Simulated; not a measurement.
**TlBr (Pm-3m): band-edge transport data**

Consider the following.

```
CELL_PARAMETERS angstrom
      3.99142     0.00000     0.00000
      0.00000     3.99142     0.00000
      0.00000     0.00000     3.99142
ATOMIC_POSITIONS crystal
  Tl 0.00000 0.00000 0.00000
  Br 0.50000 0.50000 0.50000
```

These are r2SCAN+D4 with spin-orbit coupling, rigid bands (plane waves, PAW) values and carry that method's errors. How the cell was made: cell and atoms relaxed with r2SCAN+d4.

```
Quantity                                            Value
--------------------------------------------  -----------
band gap                                          1.62 eV
electron conductivity mass (300 K, dilute)        0.33 mₑ
hole conductivity mass (300 K, dilute)            0.46 mₑ
effective density of states N_c (300 K)       4.8e18 cm⁻³
effective density of states N_v (300 K)       2.2e19 cm⁻³
density-of-states mass, electrons                 0.33 mₑ
density-of-states mass, holes                     0.92 mₑ
Seebeck coefficient, n-type 1e19 cm⁻³, 300 K    -162 μV/K
Seebeck coefficient, p-type 1e19 cm⁻³, 300 K     282 μV/K
```

Rigid bands; masses and Seebeck coefficients take one relaxation time τ for all states and one kind of carrier; polarons and phonon drag are left out. Geometry: cell and atoms relaxed with r2SCAN+D4.
